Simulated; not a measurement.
Input:

```
CELL_PARAMETERS angstrom
      3.84231     0.00000     0.00000
      0.00000     3.84231     0.00000
      0.00000     0.00000     3.84231
ATOMIC_POSITIONS crystal
  Tl 0.00000 0.00000 0.00000
  Br 0.50000 0.50000 0.50000
```

Computed with HSE06 with spin-orbit coupling, rigid bands (plane waves, PAW). How the cell was made: cell and atoms relaxed with PBEsol+d3bj.

**Question.** What conductivity effective mass do dilute electrons have at 300 K?

**Answer.** 0.27 mₑ.

**Question.** What conductivity effective mass do dilute holes have at 300 K?

**Answer.** 0.30 mₑ.

**Question.** And the band gap?

**Answer.** 1.32 eV at this level.

Rigid bands, one relaxation time for all states, no polarons. Geometry: cell and atoms relaxed with PBEsol+D3(BJ).

PBEsol with a dispersion correction tends to overbind, so the cell can be several per cent short, in bad cases over ten, which in thallium halides such as this TlBr (Pm-3m) narrows the gap. The gap above is therefore likely well below that of the crystal at ambient pressure. In many other semiconductors compression widens the gap instead.
